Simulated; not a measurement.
What pressure 0.9 GPa does to PbS

The parent structure is PbS in the rock salt structure (space group Fm-3m, No. 225; a = 6.0089 Å).

One thing is altered: a hydrostatic pressure of 0.9 GPa.

Level of theory: PBE (PAW, no spin-orbit coupling). k-mesh 10×10×10 (Γ-centred); smearing 0.05 eV (Fermi–Dirac).

- Density = 7.44 g/cm³ (base 7.32 g/cm³)
- Lattice parameter a = 597.7 pm (base 600.9 pm)
- Shortest interatomic distance = 298.8 pm (base 300.4 pm)
- Enthalpy H = E + PV relative to the base's energy = +0.15 eV/atom
- Band gap = 0.44 eV (base 0.49 eV)
- Gap character = direct at L (base direct at L)
- Mean gap deformation potential ΔEg/Δln V = +3.4 eV
- Electron mass = 0.14 mₑ along k, 0.16 mₑ across (at L) (base 0.15 mₑ along k, 0.16 mₑ across (at L))
- Valley order (the lowest conduction-band minima on the path, energy above the VBM, named in the base's zone) = L along ⟨111⟩ 0.44 eV; a point along ⟨110⟩, about 0.6 Å⁻¹ from Γ 1.32 eV (base L along ⟨111⟩ 0.49 eV; a point along ⟨110⟩, about 0.6 Å⁻¹ from Γ 1.36 eV)

Spin-orbit coupling, missing from the scalar runs, can matter with Pb. Load acts through the strain it causes; cell and atoms are relaxed under it. Masses are band curvatures over ±0.01 Å⁻¹ around the edge. Along k means along the line from Γ to the band edge. No phonon test of stability was made.
